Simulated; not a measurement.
Functionals compared on the (111) surface of ceria (2x2 cell, cut with top plane O), in the program (plane waves, PAW). The structure was relaxed with PBE; the other rows are single points on it. Cutoff 420 eV (500 eV for r2SCAN).

Host crystal: ceria, with a band gap (PBE, scalar-relativistic without spin-orbit coupling).

Set-up: 36 atoms, 7.8 Å thick at the start (thin: gaps and levels are the slab's own); mesh 3x3x1; 0.01 eV smearing; dipole correction on; 16 atoms held, the rest relaxed; symmetry of the start imposed; no spin, no spin-orbit, no U. These notes are the PBE run's.

| functional | gap of the slab on its k-mesh (eV) | highest filled level below the top vacuum level (eV) | rough cost of the single point |
|---|---|---|---|
| PBE | 1.86 | 6.31 | – |
| RPBE | 1.86 | 6.17 | about 3 core-minutes (a rough figure) |
| r2SCAN | … | … | roughly 8 core-minutes |

Problem. What belongs in the gaps?

Solution. 
- r2SCAN, gap of the slab on its k-mesh (eV): 2.11
- r2SCAN, highest filled level below the top vacuum level (eV): 6.59

The program is an electronic-structure code.
